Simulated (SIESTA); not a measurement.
# Several settings converged on a (110) slab of ZnSe (cut from a parent of space group no. 216; 8 atoms in the cell)

```
ZnSe
1.0
    5.64165     0.00000     0.00000
    0.00000     3.98925     0.00000
    0.00000     0.00000    19.98390
Se Zn
4 4
Direct
  0.25000   0.25000   0.35028
  0.75000   0.75000   0.45009
  0.25000   0.25000   0.54991
  0.75000   0.75000   0.64972
  0.00000   0.25000   0.45009
  0.50000   0.75000   0.35028
  0.00000   0.25000   0.64972
  0.50000   0.75000   0.54991
```

Base method: LDA PW92, numerical atomic orbitals DZP, PseudoDojo LDA standard norm-conserving potentials (rewritten from UPF to PSML) run with SIESTA.

Base settings: XC.functional = LDA; XC.authors = PW92; potentials = PseudoDojo LDA standard; PAO.BasisSize = DZP; PAO.EnergyShift = 0.005 Ry; MeshCutoff = 350 Ry; kgrid.MonkhorstPack = 2 3 1; OccupationFunction = FD; ElectronicTemperature = 0.01 eV; MaxSCFIterations = 150.

**The vacuum**

The mesh stays at the base's, so the ladder's end is converged at best in this setting alone.

Only quantities that move along the ladder and can be compared are tabulated; forces are left out, as grid noise moves with the cell; the gap is left out on so coarse a mesh.

| vacuum between outermost atoms (Å) | free energy less the last step's (meV/atom) |
|---|---|
| 3.0 | -129.49 |
| 4.0 | -28.84 |
| 5.0 | -2.49 |
| 6.0 | -1.06 |
| 7.0 | -0.36 |
| 8.0 | -0.11 |
| 10.0 | 0.00 |
| 12.0 | 0.00 |
| 14.0 | 0.00 |
| 17.0 | 0.01 |
| 20.0 | -0.01 |
| 25.0 | 0.00 |
| 30.0 | 0.00 |

Smallest vacuum between outermost atoms (Å) that holds the free energy within 0.5 meV/atom of the last step, with all finer ones: 7.0; the step before is off by 1.1 meV/atom.

**The k-point mesh**

Only quantities that move along the ladder and can be compared are tabulated.

| kgrid.MonkhorstPack | free energy less the last step's (meV/atom) | largest difference of a force vector from the last step's (eV/Å) |
|---|---|---|
| 1 2 1 | 143.76 | 0.417 |
| 2 2 1 | 132.89 | 0.177 |
| 2 3 1 | 25.90 | 0.036 |
| 3 3 1 | 25.44 | 0.032 |
| 3 4 1 | 6.47 | 0.010 |
| 3 5 1 | 2.06 | 0.005 |
| 4 5 1 | 1.83 | 0.003 |
| 5 6 1 | 0.58 | 0.001 |
| 5 7 1 | 0.21 | 0.001 |
| 6 8 1 | 0.08 | 0.000 |
| 7 10 1 | 0.01 | 0.000 |
| 8 11 1 | 0.01 | 0.000 |
| 10 13 1 | 0.00 | 0.000 |
| 11 16 1 | 0.00 | 0.000 |

Coarsest kgrid.MonkhorstPack that holds the forces within 0.02 eV/Å of the last step, with all finer ones: 3 4 1; the step before is off by 0.032 eV/Å.

Coarsest kgrid.MonkhorstPack that holds the free energy within 1 meV/atom of the last step, with all finer ones: 5 6 1; the step before is off by 1.8 meV/atom.

Two neighbours can agree and both be off: 2 3 1 and 3 3 1 differ by 0.45 meV/atom in the free energy, yet lie about 25 meV/atom from the last step.

**The cutoff of the real-space grid**

The mesh stays at the base's, so the ladder's end is converged at best in this setting alone.

Only quantities that move along the ladder and can be compared are tabulated; the gap is left out on so coarse a mesh.

```csv
MeshCutoff,largest difference of a force vector from the last step's (eV/Å)
175 Ry (177 Ry used),0.040
210 Ry (217 Ry used),0.030
245 Ry (253 Ry used),0.006
298 Ry (313 Ry used),0.008
350 Ry (356 Ry used),0.010
420 Ry (433 Ry used),0.006
525 Ry (556 Ry used),0.006
700 Ry (703 Ry used),0.000
```

Coarsest MeshCutoff that holds the forces within 0.02 eV/Å of the last step, with all finer ones: 245 Ry (253 Ry used); the step before is off by 0.030 eV/Å.

On the base run: the starting cell has typed, rounded lattice constants, without a prior relaxation at this level. The slab is cut from that crystal, and its faces are unrelaxed. Its lattice was rescaled by up to half a per cent. Spin polarisation is off, though cut faces can carry moments; a gap of a slab can lie between surface states. Values carry the incompleteness of an atom-centred basis. In the base run, forces exceed 1 eV/Å.
